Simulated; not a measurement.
Base system: CsPbCl3 in the cubic perovskite structure (space group Pm-3m, No. 221).

```xyz
5
Lattice="5.7356 0.0000 0.0000 0.0000 5.7356 0.0000 0.0000 0.0000 5.7356" Properties=species:S:1:pos:R:3 pbc="T T T"
Cs     0.0000     0.0000     0.0000
Pb     2.8678     2.8678     2.8678
Cl     2.8678     0.0000     2.8678
Cl     0.0000     2.8678     2.8678
Cl     2.8678     2.8678     0.0000
```

Cartesian axes are those of the cell as printed.

Calculations: PBE (PAW; 420 eV plane waves; no SOC).

Base values:

- Pressure: 0.00 GPa
- Hole mass: 0.22 mₑ (at R)

Perturbation: compressive biaxial strain of 0.60 % in the plane normal to [001], as in epitaxy on a mismatched substrate; the out-of-plane cell vector and the atoms relax.

Task: What does the calculation give for the pressure, energy relative to the base and hole mass after the change?

Result: The pressure (mean of the normal stresses, compression positive) goes from zero to 0.23 GPa; the energy rises by 0.5 meV/atom; the hole mass changes from 0.22 mₑ (at R) to 0.22 mₑ out of plane, 0.21 mₑ in plane (at R).

With Pb present, leaving out spin-orbit coupling can change the band edges. The levels and masses belong to the bands next to the band gap. Masses are band curvatures over ±0.01 Å⁻¹ around the edge. No phonon test of stability was made. Many cubic perovskites are stable only at high temperature; tilts and polar distortions were not tested. This is not the structure that CsPbCl3 has at room temperature and ambient pressure.
